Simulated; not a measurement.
Consider the following.

```
CELL_PARAMETERS angstrom
      4.13553     0.00000     0.00000
     -2.06777     3.58148     0.00000
      0.00000     0.00000     6.60587
ATOMIC_POSITIONS crystal
  Pb 0.00000 0.00000 0.00000
  I  0.66667 0.33333 0.70116
  I  0.33333 0.66667 0.29884
```

Calculation: PBEsol+D3BJ with spin-orbit coupling, rigid bands (plane waves, PAW). Condition of this run: hydrostatic pressure 5 GPa (the target of the relaxation). Conductivity masses are for light doping, 10¹⁶ carriers per cm³. Geometry: cell and atoms relaxed with PBEsol+d3bj, then loaded as said.

Question: Predict the hole conductivity mass (n e² τ/σ) at 300 K, by direction if it differs.

Answer: 0.151 (x), 0.151 (y), 0.26 (z) mₑ.

Question: Predict the electron conductivity mass (n e² τ/σ) at 300 K, by direction if it differs.

Answer: 0.24 mₑ.

Question: And the band gap?

Answer: 0.80 eV at this level; semilocal functionals usually fall short of the measured gap.

Rigid bands, one relaxation time for all states, no polarons. Geometry: cell and atoms relaxed with PBEsol+D3(BJ).

PBEsol with a dispersion correction tends to overbind, so the cell can be several per cent short, in bad cases over ten, which usually narrows a gap: PbI2 under load (space group P-3m1).
